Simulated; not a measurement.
**Point defect Hf on the W site in monolayer 1H WS2**

All values below come from PBE, PAW (plane waves to 420 eV). Cell and caveats: 48-site cell; 3×3×1 Γ-centred k-points; start: the W site; no spin–orbit coupling; energies good to tenths of an eV.

Neighbours after relaxation, in Å: of the Hf atom: S 2.51, S 2.51, S 2.51, S 2.51, S 2.51, S 2.51.

Formation energies E_f are those of the neutral cell. Chemical conditions: S-rich (Δμ(W) = -2.52 eV, Δμ(Hf) = -4.80 eV, bounded by HfS3 (P2_1/m); only phases computed here count, gases as isolated molecules at 0 K); W-rich (Δμ(W) = 0.00 eV, Δμ(Hf) = -2.23 eV, bounded by HfS2 (P-3m1); only phases computed here count, gases as isolated molecules at 0 K). Reference phases: Hf: hcp Hf, W: bcc W.

```
charge         moment (μB)  point group  largest move off a lattice site (Å)  E_f, S-rich (eV)  E_f, W-rich (eV)
------  ------------------  -----------  -----------------------------------  ----------------  ----------------
0       not spin-polarised          D3h                                 0.12              1.94              1.90
```

Point groups are those of the whole cell at tolerances of 0.03 and 0.1 Å ("near" where only the looser one holds); none is given for unsettled states.

All states together cost roughly 40 core-minutes.
